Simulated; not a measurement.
## Amorphous Hf₁₈O₃₆

Preparation: random packing, a CHGNet melt and quench, and a DFT relaxation. O atoms were pushed apart under 1.9 Å during the dynamics, to hinder bonds among them. The hot cell started wider than the set density and was brought back towards it in steps. It is the lowest in DFT energy of 2 quenches. It is a model cell: composition and starting density were chosen by hand, and all elements were melted together. No dispersion term was used. It was annealed in between by ab initio MD, 161 steps of 2.0 fs from 1815 K.

Methods: PBE, scalar-relativistic without spin-orbit coupling; r2SCAN, scalar-relativistic without spin-orbit coupling; HSE06, scalar-relativistic without spin-orbit coupling. Geometry, pressure, stress and energy are those of the PBE run. Its sampling: a 2×2×2 Γ-centred mesh; Fermi-Dirac width 0.02 eV; no spin polarisation. Other functionals are single points at the zone centre (r2SCAN at 500 eV; exact exchange cut at the cell's faces), free to take moments where seeds were set. At PBE the levels at the filled edge of the gap are localised (band-tail or defect states), and the nearest spread-out levels lie 4.3 eV apart at the zone centre.

The number of atoms in the cell is 54 and the density (volume relaxed, without dispersion) is 8.68 g/cm^3. The volume per atom is 13.43 Å³. The pressure on a 2×2×2 Γ-centred mesh is -0.01 GPa. The largest force and stress component on that mesh (the relaxation ran on the zone centre alone) is 0.15 eV/Å and 0.2 GPa and the energy relative to HfO2 (P2_1/c) (lowest mix at this level among the phases computed, not always the ambient ones) is 17.8 kJ/mol of atoms. The level gap on a 2×2×2 Γ-centred mesh (PBE) comes out as 3.73 eV, the level gap at the zone centre (PBE) is 3.73 eV and the level gap at the zone centre (r2SCAN) comes out as 4.20 eV. The level gap at the zone centre (HSE06) comes out as 5.28 eV.

Bonds are counted up to Hf-Hf 3.34 Å, Hf-O 2.58 Å, O-O 1.58 Å. Two cations that share two anions don't count as bonded, nor two that share one unless they lie closer than Hf-Hf 3.25 Å.

The mean coordination of Hf by anions is 6.00 (4 with 5, 10 with 6, 4 with 7) and the mean coordination of O comes out as 3.00 (4 with 2, 28 with 3, 4 with 4). The mean Hf-O bond is 2.127 Å (spread 0.117 Å, 108 counted) and the bond angle at Hf is mean 103.4°, spread 28.7°.

Its density started from a set value of 8.64 g/cm³. The simulated quench (nominally 480 K/ps over its main leg) is rapid and tends to freeze in more defects than a deposited or slowly cooled glass has. A cell of this size samples the disorder only roughly. Volume and shape were free in the relaxation. On a 2×2×2 Γ-centred mesh force components of up to 0.15 eV/Å stay, since the relaxation ran on the zone centre alone.
